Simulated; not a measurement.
An input for Zr-slab on MoS2 (a run towards one local minimum of the spacing) (MoS2 trigonal-prismatic (1H); facing Zr atop S, held by symmetry; layers strained to one cell):

Input:
```yaml
crystal:
  lattice:
    - [3.153981838, 0.0, 0.0]
    - [-1.576990919, 2.731428395, 0.0]
    - [0.0, 0.0, 31.7]
  atoms:
    - { symbol: S, position: [0.666666667, 0.333333333, 0.287269551] }
    - { symbol: Mo, position: [0.333333333, 0.666666667, 0.336535393] }
    - { symbol: S, position: [0.666666667, 0.333333333, 0.387270156] }
    - { symbol: Zr, position: [0.666666667, 0.333333333, 0.469903009] }
    - { symbol: Zr, position: [0.0, 0.0, 0.551319298] }
    - { symbol: Zr, position: [0.666666667, 0.333333333, 0.634501391] }
    - { symbol: Zr, position: [0.0, 0.0, 0.712380902] }
  symmetry: { detect: true }
basis:
  ecutwfc: 500
  ecutrho_ratio: 4
  xc_grid: 4
kpoints:
  mp_grid: { grid: [15, 15, 1] }
hamiltonian:
  xc: r2scan
  dispersion: none
  pseudopotentials: { kind: paw }
scf:
  n_extra_bands: 18
  occupations: { method: fermi_dirac, width: 0.05 }
  convergence: { dr2_threshold: 0.000000001 }
output:
  eigenvalues: true
efield:
  axis: 3
  dipole_correction: true
```

Computed with r2SCAN (plane waves to 500 eV, PAW). Scalar-relativistic, without spin–orbit coupling; the runs are not spin-polarised. Its k-point mesh 15×15×1, Fermi–Dirac width 0.05 eV. A dipole correction is on.

Write the closing report of this run, without the band table and long remarks, to eight decimals at most.


```
SCF converged after 14 iterations
Free energy (F): -23560.870957 eV
Harris-Foulkes:  -23560.870957 eV  (|F-HF|=2.18e-10)
Internal energy: -23560.813861 eV  (E = F + TS)
E sigma→0 (E₀):  -23560.842409 eV
Entropy (-TS):   -0.057096 eV (-8.157 meV/atom)
Fermi energy:    4.924308 eV
Dipole field:    D = 0.017465 V/Å  (p = 0.026359 e·Å, saw-weighted, corrected)
Work function:   Φ+ = 4.3326 eV   Φ− = 4.8862 eV
Levels:          The Fermi level and band energies are counted from a zero that moves with the ramp; work functions are not
--- Per-component energies (eV) ---
  E_band       = -1203.861622
  E_kinetic    = 1986.508444
  E_local      = -80251.439800  (includes V_loc(G=0)·N_el)
  E_nonlocal   = 520.674588
  E_hartree    = 39116.472555
  E_xc         = -983.816319
  E_vxc        = -1288.716614  (∫ρ·V_xc dr)
  E_paw        = -16320.859083  (= ΣΔE_a)
  E_vpaw       = -479.582962  (= ΣTr[D̂ρ^β])
  E_aug_tail   = 0.000048  (compensation charges beyond the density's cutoff)
  E_vtau       = 75.856147  (kinetic-family band-sum trace: ∫τ·v_τ [+ j·A + Jᵃ·Aᵃ] dr)
  E_efield     = 0.000230  (sawtooth field / dipole correction)
  E_vefield    = -0.104137  (∫n·V_field dr)
  E_ewald      = 32372.745180
  E_core_change = -1.099704  (= ΣΔE_core)
  E_smearing   = -0.057096  (= −TS)
  E_closure    = 0.000000  (closes the sum)
  Σ components = -23560.870957   (vs F -23560.870957, Δ=0.00e0)
```

Cost: around 50 core-seconds (rough).
